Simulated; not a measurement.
# Response to strain in VPt3

The parent structure is VPt₃ in the Cu3Au type structure (space group Pm-3m, No. 221; ferromagnetic; relaxed with 0.1 eV smearing).

```yaml
crystal:
  lattice:
    - [3.87067, 0.00000, 0.00000]
    - [0.00000, 3.87067, 0.00000]
    - [0.00000, 0.00000, 3.87067]
  atoms:
    - { symbol: V, position: [0.00000, 0.00000, 0.00000] }
    - { symbol: Pt, position: [0.50000, 0.50000, 0.00000] }
    - { symbol: Pt, position: [0.00000, 0.50000, 0.50000] }
    - { symbol: Pt, position: [0.50000, 0.00000, 0.50000] }
```

Cartesian axes are those of the cell as printed.

Strains are applied to the cell and any free atomic positions relax; under biaxial strain the out-of-plane vector relaxes too; under stress the whole cell relaxes.

The values are results of PBEsol (PAW, no spin-orbit coupling), not measurements.

Notes on the quantities. energy relative to the base: free energy F; pressure: mean of the normal stresses, compression positive.

| case | energy relative to the base | shortest interatomic distance | pressure | space group |
|---|---|---|---|---|
| base | 0 meV/atom | 5.172 bohr | 0.0 GPa | Pm-3m (No. 221) |
| biaxial strain −2.09 %, plane normal [001], relaxed out of plane | +16 meV/atom | 5.064 bohr | 6.1 GPa | P4/mmm (No. 123) |
| biaxial strain +1.62 %, plane normal [001], relaxed out of plane | (withheld) | 5.169 bohr | (withheld) | P4/mmm (No. 123) |
| biaxial strain +1.71 %, plane normal [001], relaxed out of plane | +9.2 meV/atom | 5.169 bohr | -3.8 GPa | P4/mmm (No. 123) |
| biaxial strain +2.31 %, plane normal [110], relaxed out of plane | +23 meV/atom | 5.092 bohr | -7.1 GPa | Cmmm (No. 65) |
| isotropic strain −3.89 % | +197 meV/atom | 4.971 bohr | 43.7 GPa | Pm-3m (No. 221) |
| uniaxial stress, 5 GPa tension along x | +4.5 meV/atom | 5.138 bohr | – | P4/mmm (No. 123) |

Question: Complete the table.

Answer: 
- biaxial strain +1.62 %, plane normal [001], relaxed out of plane, energy relative to the base: +8.3 meV/atom
- biaxial strain +1.62 %, plane normal [001], relaxed out of plane, pressure: -3.6 GPa

The magnetic state is the one reached from the starting moments; the real material's order can differ, and small cells can't hold many antiferromagnetic ones. Beyond what the load breaks, stability against distortions was not tested.
